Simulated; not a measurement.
Consider ZnSe in the zinc blende structure (space group F-43m, No. 216; a = 5.733 Å). Axes: x, y, z lie along the cube axes.

It is then changed as follows: the cell is compressed by 0.59 % along x with no lateral relaxation, atoms relaxed at fixed cell.

Levels (PAW): PBE (420 eV, without spin-orbit coupling); HSE06+SOC (420 eV, noncollinear with spin-orbit coupling).

The geometry is relaxed with PBE.

- PBE lowest conduction level above the VBM at special points: Γ 1.16 eV; N 2.48 eV; M 3.02 eV
- PBE valence-band top at Γ: 0.00, -0.02, -0.02 eV

**Question.** What does HSE06+SOC give at this geometry for the lowest conduction level above the VBM at special points and valence-band top at Γ?

**Answer.** The lowest conduction level above the VBM at special points goes from Γ 1.16 eV; N 2.48 eV; M 3.02 eV to Γ 2.14 eV; N 3.44 eV; M 3.74 eV; the valence-band top at Γ (three highest Kramers pairs, from the VBM) changes from 0.00, -0.02, -0.02 eV to 0.00, -0.01, -0.44 eV.

Single points use the geometry relaxed with PBE. The spin-orbit shifts are approximate. The levels and masses belong to the bands next to the band gap. The cells carry an imposed strain or load. No phonon test of stability was made. Labels are those of the standard path for the cell's own space group.
